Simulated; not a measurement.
A set of related cells and their work function (top / bottom face where they differ).

Cell A: a slab of Ru (hcp, P6₃/mmc) cut along (0001), 20 atoms, hexagonal cell of 5.40 Å (25.2 Å²), symmetry P-6m2, 8.4 Å thick under 16 Å of vacuum, in-plane vectors held at the crystal's; planes from bottom to top: Ru4 × 5; all atoms within 0.5 Å of the crystal's sites, so no reconstruction; spin state with PBE: run without spin, k-point mesh 8×8×1.
```
CELL_PARAMETERS angstrom
      5.39906     0.00000     0.00000
      2.69953     4.67572     0.00000
      0.00000     0.00000    24.54286
ATOMIC_POSITIONS crystal
  Ru 0.00000 0.00000 0.32841
  Ru 0.50000 0.00000 0.32841
  Ru 0.00000 0.50000 0.32841
  Ru 0.50000 0.50000 0.32841
  Ru 0.83333 0.33333 0.41274
  Ru 0.33333 0.33333 0.41274
  Ru 0.83333 0.83333 0.41274
  Ru 0.33333 0.83333 0.41274
  Ru 0.00000 0.00000 0.50000
  Ru 0.50000 0.00000 0.50000
  Ru 0.00000 0.50000 0.50000
  Ru 0.50000 0.50000 0.50000
  Ru 0.83333 0.33333 0.58726
  Ru 0.33333 0.33333 0.58726
  Ru 0.83333 0.83333 0.58726
  Ru 0.33333 0.83333 0.58726
  Ru 0.00000 0.00000 0.67159
  Ru 0.50000 0.00000 0.67159
  Ru 0.00000 0.50000 0.67159
  Ru 0.50000 0.50000 0.67159
```

Cell B: a stack of composition Ru20Si4O8 built on Ru (hcp, P6₃/mmc) (0001), with 20 atoms on that crystal's sites, 32 atoms, hexagonal cell of 5.40 Å (25.2 Å²), symmetry P3m1, 15.5 Å thick under 16 Å of vacuum, in-plane vectors held at the crystal's, which may strain the added film; planes from bottom to top: Ru4 × 5 | O3 | Si2 | O2 | Si2 | O3; spin state with PBE: run without spin, k-point mesh 8×8×1.
```
CELL_PARAMETERS angstrom
      5.39906     0.00000     0.00000
      2.69953     4.67572     0.00000
      0.00000     0.00000    31.66856
ATOMIC_POSITIONS crystal
  Ru 0.00000 0.00000 0.25578
  Ru 0.49981 0.00038 0.25582
  Ru 0.00038 0.49981 0.25582
  Ru 0.49981 0.49981 0.25582
  Ru 0.83327 0.33345 0.32119
  Ru 0.33333 0.33333 0.32111
  Ru 0.83327 0.83327 0.32119
  Ru 0.33345 0.83327 0.32119
  Ru 0.00000 0.00000 0.38860
  Ru 0.49985 0.00030 0.38876
  Ru 0.00030 0.49985 0.38876
  Ru 0.49985 0.49985 0.38876
  Ru 0.83356 0.33287 0.45644
  Ru 0.33333 0.33333 0.45651
  Ru 0.83356 0.83356 0.45644
  Ru 0.33287 0.83356 0.45644
  Ru 0.00000 0.00000 0.52118
  Ru 0.50079 0.99842 0.52184
  Ru 0.99842 0.50079 0.52184
  Ru 0.50079 0.50079 0.52184
  Si 0.66667 0.66667 0.72952
  Si 0.66667 0.66667 0.62711
  O  0.66667 0.66667 0.67831
  Si 0.33333 0.33333 0.72954
  Si 0.33333 0.33333 0.62715
  O  0.33333 0.33333 0.67834
  O  0.99998 0.50001 0.74601
  O  0.00007 0.49996 0.61116
  O  0.50001 0.50001 0.74601
  O  0.49996 0.49996 0.61116
  O  0.50001 0.99998 0.74601
  O  0.49996 0.00007 0.61116
```

Plane-wave PAW calculations with the program, its default PAW set, cutoff 420 eV, 500 eV for r2SCAN. The structures are at rest with PBE+D3(BJ), within the held lattices; other levels are single points on them. Neutral cells; Fermi-Dirac smearing of at most 0.10 eV in the solids, energies taken to zero width. The lattices are those relaxed with PBE+D3(BJ) or held as stated, so at other levels the solids can be strained, which adds to the spread. Larger cells are relaxed from a start prepared with the learned potential CHGNet, on a coarser mesh till forces fall under 0.03 eV/Å, which some starts already meet. Cells are local rest points, mostly with their start's symmetry. The d electrons get no Hubbard U. Values are for these cell sizes. Spin-orbit coupling is left out. A dispersion term ran beside these levels; it doesn't touch the electrons. Vacuum level less Fermi level; the slabs are metallic.

Task: What does r2SCAN give for the work function (top / bottom face where they differ) of each cell (eV)?

Result: 
| system | r2SCAN |
|---|---|
| A | 4.99 |
| B | 3.73 / 5.00 |

With r2SCAN the top face's value of A exceeds that of B by 1.26 eV.

Task: How do the other levels compare?

Result: 
```tsv
cell	PBE
A	4.98
B	3.84 / 4.99
```

With PBE the top face's value of A exceeds that of B by 1.14 eV.
